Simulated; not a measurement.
Reference: Sr3AsN (Pm-3m), PBEsol, rigid bands (plane waves, PAW, scalar-relativistic); axes and stresses refer to this cell.

```
Sr3AsN
1.0
    5.04132     0.00000     0.00000
    0.00000     5.04132     0.00000
    0.00000     0.00000     5.04132
Sr As N
3 1 1
Direct
  0.00000   0.50000   0.50000
  0.50000   0.00000   0.50000
  0.50000   0.50000   0.00000
  0.00000   0.00000   0.00000
  0.50000   0.50000   0.50000
```

The electron conductivity mass comes out as 0.34 mₑ and the band gap is 0.38 eV. The hole conductivity mass comes out as 0.46 mₑ.

Q: Change: spin-orbit coupling switched on. What happens to electron conductivity mass, band gap, hole conductivity mass?

A: electron conductivity mass moves little, to 0.34 mₑ; band gap falls to 0.36 eV; hole conductivity mass moves little, to 0.45 mₑ.

Masses are for dilute carriers at 300 K, harmonic means over directions unless an axis is named. Spin-orbit coupling is left out unless a row names it. 

Computed structure with no diffraction record at hand here (it may be known, metastable or hypothetical): Sr3AsN (Pm-3m).
